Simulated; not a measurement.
# CdS: uniaxial strain ε_zz = +2.00 %

Start from CdS in the zinc blende structure (space group F-43m, No. 216; a = 5.927 Å). Axes: x, y, z lie along the cube axes.

Perturbation: the cell is stretched by 2.00 % along z with no lateral relaxation, atoms relaxed at fixed cell.

Method: PBE, without spin-orbit coupling. Settings: 10×10×10 k-points, 0.05 eV Fermi–Dirac smearing.

Volume per atom: 26.54 Å³ (base 26.02 Å³)
Space group: I-4m2 (No. 119) (base F-43m (No. 216))
Shortest interatomic distance: 2.584 Å (base 2.566 Å)
Energy relative to the base (free energy F): +2.1 meV/atom
Pressure (mean of the normal stresses, compression positive): -10.2 kbar (base 0.0 kbar)
Band gap: 0.98 eV (base 1.04 eV)
Gap character: direct at Γ (base direct at Γ)
Electron mass: 0.11 mₑ (at Γ) (base 0.12 mₑ (at Γ))
Valence-band top at Γ (three highest levels, from the VBM): 0.00, 0.00, -0.06 eV (base 0.00, 0.00, 0.00 eV)
Stress (xx, yy, zz, yz, xz, xy; compression positive): (-0.88, -0.88, -1.30, 0.00, 0.00, 0.00) GPa

Final structure:

```xyz
2
Lattice="0.0000 2.9633 3.0226 2.9633 0.0000 3.0226 2.9633 2.9633 0.0000" Properties=species:S:1:pos:R:3 pbc="T T T"
Cd     0.0000     0.0000     0.0000
S      1.4817     1.4817     1.5113
```

Masses are band curvatures over ±0.01 Å⁻¹ around the edge. Whether these cells are dynamically stable was not tested. Labels are those of the standard path for the cell's own space group.
